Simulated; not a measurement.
Take BaHfO3 in the cubic perovskite structure (space group Pm-3m, No. 221; a = 4.158 Å) as the base. Axes: x, y, z lie along the cube axes.

Modification: the cell is stretched by 0.80 % along z with no lateral relaxation, atoms relaxed at fixed cell.

Levels (PAW): PBEsol (420 eV, no spin-orbit coupling); r2SCAN (500 eV, without spin-orbit coupling).

The geometry is relaxed with PBEsol.

```
Quantity                             Result
--------------------------  ---------------
PBEsol band gap                     3.54 eV
PBEsol smallest direct gap          3.64 eV
PBEsol gap character        indirect, A → Γ
```

Question: How does going to r2SCAN change the band gap, smallest direct gap and gap character?

Answer: The band gap goes up by 0.64 eV, from 3.54 eV to 4.18 eV; the smallest direct gap increases by 0.66 eV to 4.30 eV; the gap character is still indirect, A → Γ.

Single points use the geometry relaxed with PBEsol. With Hf present, leaving out spin-orbit coupling can change the band edges. The cells carry an imposed strain or load. Stability against distortions was not tested. The base started in P4mm and relaxed to Pm-3m at this level. Labels are those of the standard path for the cell's own space group.
